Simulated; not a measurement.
## CsPbCl3, response to strain

Take CsPbCl3 in the cubic perovskite structure (space group Pm-3m, No. 221) as the base.

```
CsPbCl3
1.0
    5.61875     0.00000     0.00000
    0.00000     5.61875     0.00000
    0.00000     0.00000     5.61875
Cs Pb Cl
1 1 3
Cartesian
  0.00000   0.00000   0.00000
  2.80938   2.80938   2.80938
  2.80938   0.00000   2.80938
  0.00000   2.80938   2.80938
  2.80938   2.80938   0.00000
```

Cartesian axes are those of the cell as printed.

Strains are applied to the cell and any free atomic positions relax; under biaxial strain the out-of-plane vector relaxes too.

Computed with PBEsol, spin-orbit coupling left out.

| biaxial strain, plane normal [001], relaxed out of plane (%) | out-of-plane strain (%) |
|---|---|
| 0 | 0.00 |
| 0.6 | -0.16 |
| 1.2 | ? |
| 1.8 | -0.47 |
| 2.4 | -0.62 |
| 3 | -0.77 |

Q: Fit ε⊥ = −νε + γε² (strains in %) to the rows shown and predict the withheld row.

A: Least squares on the printed values gives ν = 0.27 (the biaxial Poisson response) and γ = 0.004 (largest residual 0.00 %); this predicts -0.32 %, and the run gives -0.32 %, in agreement.

No phonon test of stability was made. Many cubic perovskites are stable only at high temperature; tilts and polar distortions were not tested. This is not the structure that CsPbCl3 has at room temperature and ambient pressure.
